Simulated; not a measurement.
O on the 1x1 (111) surface of fcc Pt, one in a 2x1 cell, energies for each (13.6 Å²). Energies are against ½ O2(g), without zero-point or thermal terms; each row is named by its start.

Calculation: PBE (plane waves to 420 eV, PAW).

Set-up: 9 atoms, 6.9 Å thick at the start under the adsorbate (thin: gaps and levels are the slab's own); mesh 6x12x1; 0.1 eV smearing; dipole correction on; 4 atoms held, the rest relaxed; each run with such symmetry as its start has; spin where the adsorbate may keep a moment, no spin-orbit, no U, no dispersion correction.

A negative adsorption energy means that the adsorbate is more stable on the surface than in its reference. Heights count from the host atoms within 0.3 Å of the top one.

| starting site | E_ads (eV) | height (Å) | nearest host atom (Å) | bonded to | Δ work function (eV) | lateral drift (Å) | moment (μB) |
|---|---|---|---|---|---|---|---|
| top Pt | (withheld) | 1.90 | Pt 1.82 | Pt | 1.48 | 0.1 | 1.5 |
| hollow Pt-Pt-Pt over Pt at depth 2.3 Å | -0.59 | 0.78 | Pt 2.02 | 3 Pt | 0.26 | 0.1 | – |
| hollow Pt-Pt-Pt over Pt at depth 4.6 Å | -0.82 | 1.16 | Pt 2.02 | 3 Pt | 0.20 | 0.0 | – |
| bridge Pt-Pt (span 2.8 Å) | -0.82 | 1.16 | Pt 2.02 | 3 Pt | 0.20 | 0.9 | – |

Task: Fill in the missing entries.

Result: 
- top Pt, E_ads (eV): 0.26
